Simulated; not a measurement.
Start from KTaO₃ in the cubic perovskite structure (space group Pm-3m, No. 221; a = 4.024 Å). Axes: x, y, z lie along the cube axes.

Level of theory: PBE (PAW, scalar-relativistic without spin-orbit coupling).

Before the change:

The pressure is 0.01 GPa. The smallest direct gap comes out as 2.78 eV.

The change: biaxial strain +1.00 %, plane normal [111], relaxed out of plane (Cartesian); in-plane vectors clamped, the third vector and the atoms free.

### Question
What happens to the ratio −ε⊥/ε∥?

### Answer
The ratio −ε⊥/ε∥ is 0.75.

### Question
Predict the new pressure.

### Answer
The pressure (mean of the normal stresses, compression positive) drops by 2.28 GPa to -2.27 GPa.

### Question
Estimate the effect on the energy relative to the base.

### Answer
The energy increases by 2.8 meV/atom.

### Question
Predict the new smallest direct gap.

### Answer
The smallest direct gap shrinks by 0.106 eV, from 2.78 eV to 2.68 eV.

Spin-orbit coupling, missing from the scalar runs, can matter with Ta. No phonon test of stability was made.
